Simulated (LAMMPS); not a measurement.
Molecular dynamics of a melt made from CdSe (zinc blende) with 25 % of Cd sites Hg, 4096 atoms, at 1320 K and 0 GPa, brought to that temperature within a few picoseconds.

All values are model results, not measurements: classical MD, pair style sw, file CdTeZnSeHgS0.sw, run in LAMMPS.

Problem. Give the state found, the coordination number of Cd by Se, the volume per atom as this potential yields it.

Solution. state found: liquid; coordination number of Cd by Se: 3.82 (counted to 3.46 Å); volume per atom: 30.67 ± 0.06 Å³/atom.

Caution: enthalpy drifts during the constant-pressure average: a transition or slow ageing; fluctuation values are void. Caution: a run this short can hold a crystal over, or a liquid under, the potential's own melting point, which these runs don't give. Caution: the real alloy melts over a range of temperatures, not at one point, and loses its more volatile elements when open.
